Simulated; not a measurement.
The parent structure is CdO in the rock salt structure (space group Fm-3m, No. 225; a = 4.706 Å).

Structures relaxed with Kohn–Sham DFT with the r2SCAN functional, run with PAW and 500 eV plane waves, spin-orbit coupling left out.

Base:

Simulated powder pattern, Cu Kα1, λ = 1.54056 Å (kinematic, ideal powder, no thermal factors, no anomalous dispersion; the 10 strongest lines at most, above 2 %, up to 2θ = 90°):

```tsv
2θ (°)	I/Imax (%)	hkl
32.94	100	(111)
38.22	89	(200)
55.16	57	(220)
65.76	41	(311)
69.08	18	(222)
81.80	8.5	(400)
```

Now apply this change: Se takes the place of O on all its sites, then cell and atoms are relaxed.

Task: Predict the new powder pattern.

Result: 
Simulated powder pattern, Cu Kα1, λ = 1.54056 Å (kinematic, ideal powder, no thermal factors, no anomalous dispersion; the 10 strongest lines at most, above 2 %, up to 2θ = 90°):

```json
[
 {"2θ (°)": "27.14", "d (Å)": "3.283", "I/Imax (%)": "6.3", "hkl": "(111)"},
 {"2θ (°)": "31.44", "d (Å)": "2.843", "I/Imax (%)": "100", "hkl": "(200)"},
 {"2θ (°)": "45.06", "d (Å)": "2.010", "I/Imax (%)": "72", "hkl": "(220)"},
 {"2θ (°)": "53.40", "d (Å)": "1.714", "I/Imax (%)": "2.7", "hkl": "(311)"},
 {"2θ (°)": "55.98", "d (Å)": "1.641", "I/Imax (%)": "25", "hkl": "(222)"},
 {"2θ (°)": "65.63", "d (Å)": "1.421", "I/Imax (%)": "11", "hkl": "(400)"},
 {"2θ (°)": "74.59", "d (Å)": "1.271", "I/Imax (%)": "31", "hkl": "(420)"},
 {"2θ (°)": "83.17", "d (Å)": "1.161", "I/Imax (%)": "23", "hkl": "(422)"}
]
```

The indices refer to each structure's own conventional cell; one index is shown for lines that coincide.

No phonon test of stability was made. For CdSe in this form, whether it has been made was not checked. All final runs are without spin polarisation. This is not the structure that CdSe has at room temperature and ambient pressure.
